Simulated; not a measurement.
System: CsCl-type TlI (high-temperature phase). Method: r²SCAN-D4 (PAW).

Numerical settings: plane-wave cutoff 500 eV, 10×10×10 k mesh, gaussian smearing 0.02 eV, scalar-relativistic PAW data made under PBE.

Computed at the level's own relaxed cell.

Q: Estimate the volume per atom, lattice constant a and band gap that the calculation returns.

A: 
- volume per atom: 38.25 Å³/atom
- lattice constant a: 4.245 Å
- band gap: 2.11 eV (on the SCF k mesh)

Note: a distance lies near a switch of the dispersion term, which can move the cell.

Spin–orbit coupling is not included; with these elements it can move the gap by several tenths of an eV or more.

Static lattice: no zero-point or thermal effects.

Cost on a shared machine: very roughly 40 core-seconds.

The program is an electronic-structure code.
